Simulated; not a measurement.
Input and output of a self-consistent single point for SiO2 (P3_121, 9 atoms in the cell) (unnamed code).

Level of theory: HSE06, PAW files made with PBE (plane waves; the unnamed code).

```
CELL_PARAMETERS angstrom
      4.90268     0.00000     0.00000
     -2.45134     4.24585     0.00000
      0.00000     0.00000     5.41772
ATOMIC_POSITIONS crystal
  Si 0.53109 0.53109 0.00000
  Si 0.46891 0.00000 0.33333
  Si 0.00000 0.46891 0.66667
  O  0.26922 0.41339 0.78489
  O  0.58661 0.85583 0.11822
  O  0.14417 0.73078 0.45156
  O  0.41339 0.26922 0.21511
  O  0.85583 0.58661 0.88178
  O  0.73078 0.14417 0.54844
```

Reference input (self-consistent single point, DFT, HSE06, plane waves, PAW files made with PBE): basis.ecutwfc = 420 eV; kpoints.mp_grid.grid = 4 4 3; hamiltonian.xc = hse06; hamiltonian.pseudopotentials = {kind: paw} (the program's default PAW files); scf.occupations.method = fixed. This run's input differs from it in these lines:

Unnamed-code input:
```diff
@@ -19,3 +19,3 @@
 kpoints:
-  mp_grid: { grid: [4, 4, 3] }
+  mp_grid: { grid: [6, 6, 5] }
 hamiltonian:
```

Output (repeated stretches shortened):

```
   [... inner SCF lines left out ...]
SCF 1 stopped early in 5 iterations: F = -5322.159509 eV  dr2 = 1.36e-3
Functional: x = pbe(κ = 0.804, μ = 0.2195149727645171) + 0.25 (exact − pbe) at short range (hse, ω = 0.20786987370883472 Å⁻¹), c = pbe(β = 0.06672455060314922); HSE06 as pw.x's `hse` composes it (authors' and Libxc's form: `xc: wpbeh`)
Exchange kernel: α = 0.2500, screened, ω = 0.2079 Å⁻¹, Wigner–Seitz truncation, v(0) = 1046.9211 eV·Å³, q-mesh 6×6×5, nearest image of the exchange supercell L = 27.09 Å, pair-density grid 24×24×27, without the augmentation charges, whose exchange [...]
SCF 2 stopped early in 6 iterations: F = -5323.264937 eV  dr2 = 6.42e-7
hybrid outer 1: dexx = +1.597e-2 eV, tail = 2.77e-5 eV
Exchange kernel: α = 0.2500, screened, ω = 0.2079 Å⁻¹, Wigner–Seitz truncation, v(0) = 1046.9211 eV·Å³, q-mesh 6×6×5, nearest image of the exchange supercell L = 27.09 Å, pair-density grid 24×24×27, without the augmentation charges, whose exchange [...]
SCF 3 converged in 5 iterations: F = -5323.265136 eV  dr2 = 8.31e-10
hybrid outer 2: dexx = +2.596e-7 eV, tail = 8.81e-9 eV, Δε = 7.81e-4 eV (about 1.62e-5 eV left of the loop's levels), ΔF = 1.84e-3 eV/Å (tail 2.29e-4)
hybrid SCF converged: 2 outer / 11 inner (+5 warm-up), last move |dexx| = 2.60e-7 eV, tail = 8.81e-9 eV
Stability not checked (fock_operator)
Free energy (F): -5323.265136 eV
Frozen-core exchange: fock
Internal energy: -5323.265136 eV  (E = F + TS)
E sigma→0 (E₀):  -5323.265136 eV
Fermi energy:    1.198577 eV
--- Forces (eV/Å), atoms counted from 1 ---
  atom   1  Si    -0.00493327    -0.00854468     0.00000000
  atom   2  Si     0.00986655    -0.00000000     0.00000000
  atom   3  Si    -0.00493327     0.00854468     0.00000000
  atom   4  O      0.00400306    -0.03069893    -0.01595762
   [... lines left out ...]
  atom   9  O      0.02458452    -0.01881622     0.01595762
--- Stress (GPa, compression-positive) ---
        1.870633       0.000000       0.000000
        0.000000       1.870633       0.000000
        0.000000       0.000000       1.546086
  P = ⅓ Tr σ = 1.7625 GPa (17.625 kbar)
  The stress holds the Pulay correction. Without it, at fixed plane waves, as pw.x and ABINIT print it: P = 1.5230 GPa
```

The run converged, with 16 iterations in all over 3 SCF loops. Against the reference run the free energy hardly moves (within 1 meV/atom), the pressure stays at 1.76 GPa, the largest force stays at 0.035 eV/Å and the gap on the mesh goes from 7.869 to 7.843 eV.

The starting cell comes from a database of computed structures (which also holds hypothetical and non-ambient phases and stackings), without a prior relaxation at this level. Its lattice was rescaled by a random factor within 2.5 % of one. The unnamed code's pressure includes its estimate of the finite-basis (Pulay) stress.

Cost on one core of a shared machine: roughly 2 min.
